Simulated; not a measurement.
**MgF2 (Pnnm, No. 58; start mp-1072956): smallest direct gap on the k points sampled by level of theory**

No measured value is used here.

Question: Put these levels in order of the smallest direct gap on the k points sampled that they give for MgF2 (Pnnm, No. 58; start mp-1072956), smallest first: HSE06, PBEsol, r²SCAN, r²SCAN0.

Answer: PBEsol (6.89 eV), r²SCAN (7.98 eV), HSE06 (9.38 eV), r²SCAN0 (10.72 eV)

Computed values are for a static lattice.  Values are at the PBEsol cell. Cutoffs and k meshes differ between the levels. The program's density-functional and Hartree–Fock values are scalar-relativistic unless marked +SOC, with PAW data made under PBE.

A start named mp-… is a Materials Project structure, which can be a computed phase never made.
